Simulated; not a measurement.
# Effect of x(Zr) = 0.75, 12 atoms, C2/m on HfO2

The reference is HfO2 in the fluorite structure (space group Fm-3m, No. 225; a = 5.058 Å).

The other end (x = 1) is ZrO$_{2}$ in the fluorite structure (space group Fm-3m, No. 225): 10.98 Å³/atom, gap 3.89 eV; this end may not be an ambient phase.

Now apply this change: Zr replaces 75.0 % of the Hf, ordered in a cell of 12 atoms (starting symmetry C2/m) and fully relaxed.

The values are results of r2SCAN (PAW, scalar-relativistic without spin-orbit coupling), not measurements. Γ-centred 10×10×6 mesh, Fermi–Dirac width 0.05 eV, for the changed cell.

* **Volume per atom**: 10.93 Å³ (base 10.79 Å³)
* **Density**: 7.34 g/cm³ (base 10.80 g/cm³)
* **Shortest interatomic distance**: 4.136 bohr (base 4.139 bohr)
* **Band gap**: 3.93 eV (base 4.30 eV)
* **Gap character (in this cell's own zone, which can be folded)**: indirect, L₂ → Γ
* **Mixing energy**: 0 meV/atom
* **Bowing parameter b of this ordering, from Eg = [1−x] Eg[0] + x Eg[1] − b x [1−x]**: 0.3 eV
* **Mean first-shell distances**: Hf–O 2.193 Å (end compound 2.190 Å), Zr–O 2.203 Å (end compound 2.204 Å)

Each cell is one ordered arrangement of few atoms, which overstates ordering effects compared with a random alloy. Spin-orbit coupling, missing from the scalar runs, can matter with Hf. Stability against distortions was not tested. This is not the structure that HfO2 has at room temperature and ambient pressure. This is not the structure that ZrO2 has at room temperature and ambient pressure. Labels are those of the standard path for the cell's own space group.
